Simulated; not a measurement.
We consider P (Imma, No. 74, 2 atoms in the cell; start mp-7245; another form than the element's usual one), described by PBEsol (PAW).

Run with plane-wave cutoff 520 eV, 22×22×22 k mesh, Fermi–Dirac smearing 0.05 eV, scalar-relativistic PAW data made under PBE.

Cell (relaxed at this level):

```
P
1.0
   -1.70509     2.46388     1.77382
    1.70509    -2.46388     1.77382
    1.70509     2.46388    -1.77382
P
2
Direct
  0.78612   0.03612   0.75000
  0.21388   0.96388   0.25000
```

Q: What does this level give for the bulk modulus?

A: 
- bulk modulus: 35.9 GPa

The run finds no gap.

Note: the bulk modulus is −V dP/dV from two relaxed cells at ±2 % in volume; the relaxation could not lower the start's symmetry, so the cell can be a saddle point above a distorted one.

Computed values are for the static lattice.

A start named mp-… is a Materials Project structure, which need not be a measured phase.

The program is a quantum-chemistry and plane-wave code.
